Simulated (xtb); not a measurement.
xtb 6.7.1, GFN2-xTB: Ni(OMe)(hfac)(tmeda), charge 0, multiplicity 3, 44 atoms. The geometry is a generated start, not checked to be a minimum at this level.

```yaml
method: GFN2-xTB
"--acc": 1 (default)
"--etemp (K)": 300 (default)
detailed input (--input): "none: ANC optimiser, Lindh (1995) Hessian, microcycle=20, maxdispl=1.0, hlow=0.01 (default)"
basis_functions: 122
valence_electrons: 148
```

Charge 0 and multiplicity 3 are set for this test and not shown to be the ground state. GFN-xTB has no spin term: --uhf 2 sets the occupations alone.

The structure is relaxed from this start with --opt LEVEL for the levels crude, sloppy, loose, lax, normal, tight, vtight, extreme, once each. Up to the end of the extreme run atoms move by at most 1.1 Å along an axis.

Problem. What is the loosest level that ends within 5 meV of the extreme run, and how many cycles does it take?

Solution. normal: 37 cycles against 91, ending 1.3 meV above.

```csv
level,cycles,energy above the extreme run (meV),gradient norm (eV/Å)
crude,1,22,0.11
sloppy,1,22,0.11
loose,1,22,0.11
lax,1,22,0.11
normal,37,1.3,0.040
tight,54,0.35,0.010
vtight,76,0.031,0.0029
extreme,91,—,0.0017
```
